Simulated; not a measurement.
Structure of molten Si$_{30}$C$_{18}$N$_{16}$ (periodic cell): The frame is taken from the liquid, at a set temperature of 3300 K (mean kinetic temperature of the stretch 3206 K), run with the CHGNet potential and a short-range wall. N atoms were pushed apart under 1.9 Å during the dynamics, to hinder bonds among them. The volume is set by the preparation, not predicted. It is a model cell: composition and starting density were chosen by hand, and all elements were melted together. Levels lie close to the Fermi energy in this frame, and no moments were tried. The stretch lasted under a few ps.

```
CELL_PARAMETERS angstrom
      9.41440     0.00000     0.00000
      0.00000     9.41440     0.00000
      0.00000     0.00000     9.41440
ATOMIC_POSITIONS crystal
  Si 0.08607 0.69511 0.11103
  Si 0.54167 0.36150 0.44492
  Si 0.49362 0.03776 0.58542
  Si 0.07834 0.44130 0.30316
  Si 0.61691 0.58418 0.69650
  Si 0.28549 0.84329 0.29209
  Si 0.26474 0.17711 0.98127
  Si 0.34094 0.19874 0.31117
  Si 0.79608 0.91862 0.82864
  Si 0.07949 0.51836 0.55963
  Si 0.23123 0.93085 0.51304
  Si 0.30774 0.76606 0.76731
  Si 0.00735 0.60852 0.89717
  Si 0.00939 0.12869 0.48233
  Si 0.03225 0.93759 0.85584
  Si 0.81847 0.97492 0.17434
  Si 0.38157 0.64686 0.56741
  Si 0.70157 0.45531 0.00603
  Si 0.07644 0.82324 0.39240
  Si 0.80293 0.20701 0.43998
  Si 0.80076 0.69679 0.06958
  Si 0.09315 0.23978 0.73836
  Si 0.79592 0.44742 0.54211
  Si 0.71693 0.18889 0.90465
  Si 0.39009 0.90244 0.07429
  Si 0.85012 0.71488 0.62782
  Si 0.35646 0.21214 0.69189
  Si 0.93216 0.30750 0.16920
  Si 0.58447 0.19323 0.16704
  Si 0.62856 0.60686 0.29384
  C  0.16472 0.28976 0.13613
  C  0.46831 0.83063 0.40058
  C  0.03597 0.71205 0.53307
  C  0.19847 0.10260 0.16772
  C  0.99268 0.43496 0.70547
  C  0.79983 0.93338 0.62010
  C  0.24199 0.57421 0.86000
  C  0.93100 0.14065 0.88004
  C  0.41050 0.41809 0.00117
  C  0.85286 0.74718 0.82975
  C  0.52198 0.36807 0.05912
  C  0.20056 0.31711 0.86045
  C  0.59939 0.06703 0.01215
  C  0.30952 0.47283 0.54328
  C  0.31589 0.94436 0.87411
  C  0.66011 0.26270 0.55226
  C  0.27970 0.43379 0.93481
  C  0.56552 0.95038 0.10169
  N  0.80555 0.32307 0.01959
  N  0.71608 0.61667 0.53091
  N  0.19133 0.01015 0.93683
  N  0.05787 0.77001 0.97647
  N  0.24172 0.38465 0.20775
  N  0.85607 0.45830 0.72450
  N  0.29565 0.00804 0.21143
  N  0.82516 0.03465 0.51638
  N  0.29951 0.75953 0.15718
  N  0.50856 0.85577 0.52611
  N  0.37538 0.35741 0.53809
  N  0.98353 0.80766 0.24467
  N  0.04480 0.52692 0.06798
  N  0.82644 0.12863 0.24981
  N  0.73700 0.53597 0.15289
  N  0.33246 0.11050 0.53164
```

All values below come from PBE, scalar-relativistic without spin-orbit coupling (plane waves to 420 eV, PAW). Sampling: the zone centre alone; Fermi-Dirac width 0.1 eV; no spin polarisation. One k-point is coarse where levels lie close to the Fermi energy, as here: forces can move by some tenths of an eV/Å on a denser mesh.

Question: What static pressure (without the ions' kinetic part) does the frame have on this sampling and cutoff?

Answer: 6.18 GPa

Question: Give the forces on the atoms.

Answer: 
| atom | Fx | Fy | Fz |
|---|---|---|---|
| Si1 | 3.42 | -0.75 | 11.21 |
| Si2 | -0.52 | 0.42 | -1.15 |
| Si3 | 2.87 | -0.47 | 1.57 |
| Si4 | 0.97 | 0.53 | 0.40 |
| Si5 | -1.79 | 0.33 | 0.28 |
| Si6 | 2.08 | 2.22 | 8.07 |
| Si7 | -0.40 | -0.32 | 0.55 |
| Si8 | 0.27 | 0.59 | 0.62 |
| Si9 | -2.33 | 4.46 | -1.18 |
| Si10 | 3.02 | 1.10 | -2.39 |
| Si11 | 1.04 | 2.81 | 4.50 |
| Si12 | -1.11 | -0.51 | 0.98 |
| Si13 | 1.44 | -0.40 | -1.80 |
| Si14 | 3.40 | -1.03 | 1.27 |
| Si15 | 2.25 | 0.10 | 1.72 |
| Si16 | 0.01 | -4.19 | -2.49 |
| Si17 | 1.12 | 0.96 | -0.18 |
| Si18 | -3.85 | 0.95 | -3.28 |
| Si19 | -3.90 | -0.79 | 0.09 |
| Si20 | -1.89 | -0.70 | -1.76 |
| Si21 | -0.12 | 1.21 | -0.03 |
| Si22 | -5.15 | -0.78 | -1.75 |
| Si23 | 0.13 | -1.52 | 0.15 |
| Si24 | 2.30 | -1.18 | -0.26 |
| Si25 | -1.23 | -1.38 | -2.96 |
| Si26 | 1.28 | 2.81 | -1.22 |
| Si27 | -0.22 | 1.19 | -0.23 |
| Si28 | -0.81 | -1.84 | -2.23 |
| Si29 | -1.02 | 0.63 | 0.37 |
| Si30 | -0.80 | -0.39 | 0.91 |
| C31 | -1.19 | -1.53 | -0.53 |
| C32 | -1.74 | -1.24 | -0.30 |
| C33 | -2.10 | -2.53 | 2.76 |
| C34 | -0.80 | 1.61 | 0.80 |
| C35 | 0.85 | -1.41 | 1.87 |
| C36 | 0.22 | 1.08 | -1.45 |
| C37 | -0.04 | 0.18 | 0.53 |
| C38 | -0.17 | -2.19 | -1.20 |
| C39 | -1.63 | -0.59 | -0.35 |
| C40 | 0.83 | -5.09 | -0.74 |
| C41 | 0.96 | 0.30 | -0.69 |
| C42 | 4.53 | 1.42 | 3.59 |
| C43 | 1.16 | 0.56 | 0.85 |
| C44 | -4.52 | 2.85 | 0.67 |
| C45 | 0.75 | -0.97 | 2.57 |
| C46 | -0.63 | 0.53 | -0.07 |
| C47 | -0.35 | 3.49 | -4.90 |
| C48 | 2.39 | 1.21 | -0.80 |
| N49 | 3.14 | -3.88 | 0.94 |
| N50 | 0.83 | 0.59 | 0.45 |
| N51 | 0.21 | -0.48 | -3.27 |
| N52 | -1.38 | 6.96 | -10.09 |
| N53 | -1.08 | -0.22 | 2.18 |
| N54 | -1.59 | -0.09 | -1.15 |
| N55 | 0.72 | 0.52 | 1.06 |
| N56 | 1.13 | -3.78 | 2.37 |
| N57 | -0.14 | -5.69 | -8.01 |
| N58 | 1.45 | 0.95 | 0.42 |
| N59 | 1.41 | -1.52 | 0.68 |
| N60 | -0.42 | -0.41 | -2.11 |
| N61 | -1.74 | -0.56 | 0.27 |
| N62 | 0.16 | 5.18 | 2.08 |
| N63 | -0.02 | 3.51 | 4.49 |
| N64 | -1.64 | -2.81 | -2.69 |
(forces in eV/Å)
